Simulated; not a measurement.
## SiC, response to strain

Take SiC in the zinc blende structure (space group F-43m, No. 216) as the base.

```
CELL_PARAMETERS angstrom
      0.00000     2.18988     2.18988
      2.18988     0.00000     2.18988
      2.18988     2.18988     0.00000
ATOMIC_POSITIONS crystal
  Si 0.00000 0.00000 0.00000
  C  0.25000 0.25000 0.25000
```

Cartesian axes are those of the cell as printed.

Strains are applied to the cell and any free atomic positions relax; under biaxial strain the out-of-plane vector relaxes too.

All numbers come from PBE (PAW; 420 eV plane waves; without spin-orbit coupling).

Notes on the quantities. energy relative to the base: free energy F.

| biaxial strain, plane normal [001], relaxed out of plane (%) | energy relative to the base (meV/atom) |
|---|---|
| -3 | 26.7 |
| -2.5 | 18.4 |
| -2 | 11.6 |
| -1.5 | ? |
| -1 | 2.9 |
| -0.5 | 0.7 |
| 0 | 0.0 |

### Question
Fit ΔE = Aε² + Bε³ (ε in %) to the rows shown and predict the withheld row.

### Answer
Least squares on the printed values gives A = 2.80 and B = -0.056 meV/atom (largest residual 0.0 meV/atom); this predicts 6.5 meV/atom, and the run gives 6.5 meV/atom, in agreement.

Stability against distortions was not tested.
